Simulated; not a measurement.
# HfSi2: response to strain

The reference is HfSi$_{2}$ (space group Cmcm, No. 63).

```
HfSi2
1.0
    1.84139    -7.29901     0.00000
    1.84139     7.29901     0.00000
    0.00000     0.00000     3.65821
Si Hf
4 2
Cartesian
  1.84139  -6.50601   2.74365
  1.84139   6.50601   0.91455
  1.84139   3.65305   2.74365
  1.84139  -3.65305   0.91455
  1.84139  -1.54029   2.74365
  1.84139   1.54029   0.91455
```

Cartesian axes are those of the cell as printed.

Strains are applied to the cell and any free atomic positions relax; under biaxial strain the out-of-plane vector relaxes too.

Computed with an electronic-structure code, PBE, PAW, cutoff 420 eV, scalar-relativistic without spin-orbit coupling.

Candidates:
(a) biaxial strain −0.91 %, plane normal [001], relaxed out of plane
(b) biaxial strain −1.43 %, plane normal [001], relaxed out of plane
(c) biaxial strain +2.34 %, plane normal [001], relaxed out of plane
(d) biaxial strain −1.24 %, plane normal [001], relaxed out of plane

Notes on the quantities. energy relative to the base: free energy F.

Task: Order them by energy relative to the base, highest first.

Result: (c) biaxial strain +2.34 %, plane normal [001], relaxed out of plane (+13 meV/atom), (b) biaxial strain −1.43 %, plane normal [001], relaxed out of plane (+5.1 meV/atom), (d) biaxial strain −1.24 %, plane normal [001], relaxed out of plane (+3.8 meV/atom), (a) biaxial strain −0.91 %, plane normal [001], relaxed out of plane (+2.0 meV/atom)

Without a gap, meshes like the base's 13×13×13 leave anisotropic stresses uncertain by several tenths of a GPa, and small strain energies with them. No phonon test of stability was made. The final runs are not spin-polarised.
